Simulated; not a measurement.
Unnamed-code run on YbIr₂ (Fd-3m, 6 atoms in the cell): self-consistent single point.

Method: LDA (PW92), PAW files made with PBE (plane waves; the unnamed code).

```yaml
crystal:
  lattice:
    - [0.00000, 3.76837, 3.76837]
    - [3.76837, 0.00000, 3.76837]
    - [3.76837, 3.76837, 0.00000]
  atoms:
    - { symbol: Yb, position: [0.00000, 0.00000, 0.00000] }
    - { symbol: Yb, position: [0.25000, 0.25000, 0.25000] }
    - { symbol: Ir, position: [0.12500, 0.62500, 0.62500] }
    - { symbol: Ir, position: [0.62500, 0.62500, 0.12500] }
    - { symbol: Ir, position: [0.62500, 0.12500, 0.62500] }
    - { symbol: Ir, position: [0.62500, 0.62500, 0.62500] }
```

Reference input (self-consistent single point, DFT, PBEsol, plane waves, PAW files made with PBE): basis.ecutwfc = 420 eV; kpoints.mp_grid.grid = 8 8 8; hamiltonian.xc = pbesol; hamiltonian.pseudopotentials = {kind: paw} (the program's default PAW files); scf.occupations.method = gaussian; scf.occupations.width = 0.05 eV. This run's input differs from it in these lines:

Unnamed-code input:
```diff
@@ -18,3 +18,3 @@
 hamiltonian:
-  xc: pbesol
+  xc: lda
   pseudopotentials: { paw: { folder: ./paw }, kind: paw }
```

Output (repeated stretches shortened):

```
SCF iter   1: F=—  HF=-73785.692274 eV  |F-HF|=—  |Δ(HF+E_count)|=         —  Δρ=2.59e-1  dr2=7.25e1  ethr=3.10e-3  ⟨swp⟩=5.7  Hψ=8789  notcnv=0  defer=8
all-band conjugate gradients solve this SCF's bands
preconditioner: auto → Kerker (q_TF=auto, 2.765 Å⁻¹)
SCF iter   2: F=—  HF=-73784.310500 eV  |F-HF|=—  |Δ(HF+E_count)|=    1.38e0  Δρ=1.39e-1  dr2=2.24e1  ethr=3.10e-3  ⟨swp⟩=3.0  Hψ=2764  notcnv=0  defer=54
   [... lines left out ...]
SCF iter   8: F=—  HF=-73783.555809 eV  |F-HF|=—  |Δ(HF+E_count)|=   4.83e-6  Δρ=1.75e-4  dr2=2.10e-5  ethr=5.04e-8  ⟨swp⟩=2.9  Hψ=3790  notcnv=0  defer=93
SCF iter   9: F=—  HF=-73783.555804 eV  |F-HF|=—  |Δ(HF+E_count)|=   4.75e-6  Δρ=6.51e-5  dr2=3.51e-6  ethr=1.81e-8  ⟨swp⟩=1.9  Hψ=2131  notcnv=0  defer=93
SCF iter  10: F=—  HF=-73783.555803 eV  |F-HF|=—  |Δ(HF+E_count)|=   5.88e-7  Δρ=7.27e-6  dr2=5.26e-8  ethr=8.62e-11  ⟨swp⟩=15.5  Hψ=16072  notcnv=0
SCF iter  11: F=-73783.555803 eV  HF=-73783.555803 eV  |F-HF|=1.25e-8  |Δ(HF+E_count)|=   1.78e-8  Δρ=2.00e-6  dr2=7.42e-9  ethr=4.54e-11  ⟨swp⟩=6.3  Hψ=9590  notcnv=0
SCF 1 converged in 11 iterations: F = -73783.555803 eV  dr2 = 7.42e-9
Free energy (F): -73783.555803 eV
Internal energy: -73783.538167 eV  (E = F + TS)
E sigma→0 (E₀):  -73783.546985 eV
Entropy (-TS):   -0.017636 eV (-2.939 meV/atom)
Fermi energy:    19.801975 eV
--- Forces (eV/Å), atoms counted from 1 ---
  atom   1  Yb    -0.00000000     0.00000000     0.00000000
   [... zero for the other atoms too ...]
--- Stress (GPa, compression-positive) ---
      -10.957951       0.000000      -0.000000
        0.000000     -10.957951      -0.000000
       -0.000000      -0.000000     -10.957951
  P = ⅓ Tr σ = -10.9580 GPa (-109.580 kbar)
  The stress holds the Pulay correction. Without it, at fixed plane waves, as pw.x and ABINIT print it: P = -11.0233 GPa
```

The run converged in 11 iterations. Against the reference run the pressure goes from -6.49 to -10.96 GPa.

The starting cell comes from a database of computed structures (which also holds hypothetical and non-ambient phases and stackings), without a prior relaxation at this level. Spin polarisation is off. With a pressure of about -11 GPa the cell is away from its equilibrium volume at this level. The unnamed code's pressure includes its estimate of the finite-basis (Pulay) stress.
